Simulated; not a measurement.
For LaBr3 (P6₃/m, No. 176), PBEsol+SOC (plane waves, PAW) gives:

```
Item                   Value
-------------------  -------
lattice parameter a  7.925 Å
c axis length        4.451 Å
```

Problem. What does r²SCAN+rVV10 (plane waves, PAW) give for the same quantities?

Solution. 
- lattice constant a: 7.967 Å (grows by 0.5 %)
- lattice parameter c: 4.506 Å (increases by 1.2 %)

Changes are worked out from the printed values.

Unless a cell is named, each level is at its own relaxed cell (PBEsol+SOC 30.26, r²SCAN+rVV10 30.96 Å³/atom).

The program's density-functional and Hartree–Fock values are scalar-relativistic unless marked +SOC, with PAW data made under PBE.
